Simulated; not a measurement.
By PBEsol, the system below comes out a metal.

```
CELL_PARAMETERS angstrom
      4.48351     0.00000     0.00000
     -2.24175     3.88283     0.00000
      2.24175     1.29428     0.91519
ATOMIC_POSITIONS crystal
  W  0.00000 0.00000 0.00000
```

Space group of this cell: Im-3m, bcc (W type). The cell is taken as given; by PBEsol its mean pressure is -4.8 GPa.

Calculation: PBEsol (plane waves, PAW).

The current runs along the normal of the first two printed vectors; no spin-orbit coupling. Scaled by the factor s: all lengths (ions clamped). The meshes follow the cell: 62×62×62 and 24×24 across at s = 0.98, 62×62×62 and 24×24 across at s = 1.00, 60×60×60 and 24×24 across at s = 1.02.

```
s     mean pressure (GPa)  ballistic conductance per area (both spins) (× 10¹⁵ S/m²)
----  -------------------  ---------------------------------------------------------
0.98                 16.1                                                       1.04
1.00                 -4.8                                                       0.92
1.02                -20.7                                                          ?
```

Q: Take the slope of the ballistic conductance per area (both spins) against ln s from the two given rows, extrapolate to s = 1.02, and say what the run there gives.

A: Slope = (1.04 − 0.92) / ln 0.98 = -5.94 × 10¹⁵ S/m². The line gives 0.92 + (-5.94) × ln 1.02 = 0.80 × 10¹⁵ S/m². The run gives 0.83 × 10¹⁵ S/m², close to the line. A gap this small can come from counting channels on a 24×24 mesh, so it doesn't show a curvature.
